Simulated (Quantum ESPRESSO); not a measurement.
Quantum ESPRESSO run on a (001) slab of BN (cut from a parent of space group no. 194; 12 atoms in the cell): relaxation of the atoms.

Method of the run: PBE, GBRV 1.5 ultrasoft (PBE) pseudopotentials (plane waves; Quantum ESPRESSO 7.5).

Input as run:

```fortran
&CONTROL
  calculation = 'relax'
  prefix = 'pwscf'
  outdir = './tmp/'
  pseudo_dir = './'
  forc_conv_thr = 7.8e-04
/
&SYSTEM
  ibrav = 4
  celldm(1) = 4.7082148744
  celldm(3) = 12.268522247379
  nat = 12
  ntyp = 2
  ecutwfc = 40
  ecutrho = 200
  occupations = 'smearing'
  smearing = 'fd'
  degauss = 0.000734986
/
&ELECTRONS
  conv_thr = 1.0e-11
  mixing_beta = 0.5
/
&IONS
/
ATOMIC_SPECIES
B     10.8100  b_pbe_v1.4.uspp.F.UPF
N     14.0070  n_pbe_v1.2.uspp.F.UPF
ATOMIC_POSITIONS {crystal}
B     0.6666666667    0.3333333333    0.2290070000
B     0.3333333333    0.6666666667    0.3374050000
N     0.3333333333    0.6666666667    0.2290070000
N     0.6666666667    0.3333333333    0.3374050000
B     0.6666666667    0.3333333333    0.4458010000
B     0.3333333333    0.6666666667    0.5541990000
N     0.3333333333    0.6666666667    0.4458010000
N     0.6666666667    0.3333333333    0.5541990000
B     0.6666666667    0.3333333333    0.6625950000
B     0.3333333333    0.6666666667    0.7709930000
N     0.3333333333    0.6666666667    0.6625950000
N     0.6666666667    0.3333333333    0.7709930000
K_POINTS {automatic}
5 5 1  0 0 0
```

Output, abridged:

```
     Self-consistent Calculation

     iteration #  1     ecut=    40.00 Ry     beta= 0.50

     negative rho (up, down):  4.979E-05 0.000E+00

     total energy              =    -159.78569571 Ry
     estimated scf accuracy    <       2.38926284 Ry

     iteration #  2     ecut=    40.00 Ry     beta= 0.50

     negative rho (up, down):  1.247E-04 0.000E+00

     total energy              =    -160.30773001 Ry
     estimated scf accuracy    <       0.19395328 Ry

     iteration #  3     ecut=    40.00 Ry     beta= 0.50

     negative rho (up, down):  2.165E-04 0.000E+00

     total energy              =    -160.30936130 Ry
     estimated scf accuracy    <       0.03352059 Ry

   [... 8 blocks of this kind left out ...]

     iteration # 12     ecut=    40.00 Ry     beta= 0.50

     negative rho (up, down):  2.713E-04 0.000E+00

     total energy              =    -160.31632247 Ry
     estimated scf accuracy    <          3.8E-11 Ry

     iteration # 13     ecut=    40.00 Ry     beta= 0.50

     negative rho (up, down):  2.714E-04 0.000E+00
     End of self-consistent calculation

     the Fermi energy is     2.3442 ev

!    total energy              =    -160.31632247 Ry
     estimated scf accuracy    <          1.6E-12 Ry
     smearing contrib. (-TS)   =       0.00000000 Ry
     internal energy E=F+TS    =    -160.31632247 Ry

     convergence has been achieved in  13 iterations

   [... lines left out ...]
     Total force =     0.004211     Total SCF correction =     0.000002
     the Fermi energy is     2.1757 ev
!    total energy              =    -160.32573498 Ry
     Total force =     0.002744     Total SCF correction =     0.000000
   [... lines left out ...]
B                0.3333333333        0.6666666667        0.2843972746
N                0.3333333333        0.6666666667        0.0695988662
N                0.6666666667        0.3333333333        0.2843994578
B                0.6666666667        0.3333333333        0.4164194381
B                0.3333333333        0.6666666667        0.5835805619
N                0.3333333333        0.6666666667        0.4164225836
N                0.6666666667        0.3333333333        0.5835774164
B                0.6666666667        0.3333333333        0.7156027254
B                0.3333333333        0.6666666667        0.9303538619
N                0.3333333333        0.6666666667        0.7156005422
N                0.6666666667        0.3333333333        0.9304011338

     NEW-OLD atomic charge density approx. for the potential

   JOB DONE.
```

The relaxation ended unconverged, at its limit of 50 steps. PBE without a dispersion correction barely binds the layers of hexagonal BN, and they drifted apart into the vacuum, so the last positions are not a relaxed slab.  The full log also holds: “WARNING: bfgs curvature condition failed, Theta= 0.860”. The full log also holds: “c_bands:  2 eigenvalues not converged”.

The starting cell has typed, rounded lattice constants, without a prior relaxation at this level. The slab is cut from that crystal, and its faces start unrelaxed. Its lattice was rescaled by up to half a per cent.

Cost on one core of a shared machine: roughly 9 min.
